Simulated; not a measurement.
Consider the following.

```
CELL_PARAMETERS angstrom
      3.78869     0.00000     0.00000
      0.00000     4.57205     0.00000
      0.00000     0.00000    28.71991
ATOMIC_POSITIONS crystal
  Ge 0.25000 0.38790 0.26278
  Se 0.75000 0.01342 0.26961
  Se 0.25000 0.51069 0.34858
  Ge 0.75000 0.88512 0.35611
  Ge 0.25000 0.11325 0.45201
  Se 0.75000 0.48454 0.46134
  Se 0.25000 0.98454 0.53866
  Ge 0.75000 0.61325 0.54799
  Ge 0.25000 0.38512 0.64389
  Se 0.75000 0.01069 0.65142
  Se 0.25000 0.51342 0.73039
  Ge 0.75000 0.88790 0.73722
```

No spin polarisation.

Level of theory: DFT with r2SCAN+rVV10, PAW potentials and a 500 eV plane-wave cutoff, no spin-orbit coupling. k-mesh 9×7×1 (Γ-centred); smearing 0.05 eV (Fermi–Dirac). The cell is a slab with vacuum along z.

### Question
What is the computed gap character?

### Answer
Indirect, Γ → Γ–X (71 % along).

### Question
Predict the valence-band top at Γ (three highest levels, from the VBM).

### Answer
0.00, -0.32, -0.71 eV.

Whether these cells are dynamically stable was not tested. The cell was made from GeSe in the GeS type structure (space group Pnma, No. 62; layered, stacked along the Cartesian x axis) by this change: a free-standing slab of 3 layers (12 atoms, 4 a layer) is cut normal to the stacking axis, with 15 Å of vacuum and the in-plane cell relaxed.
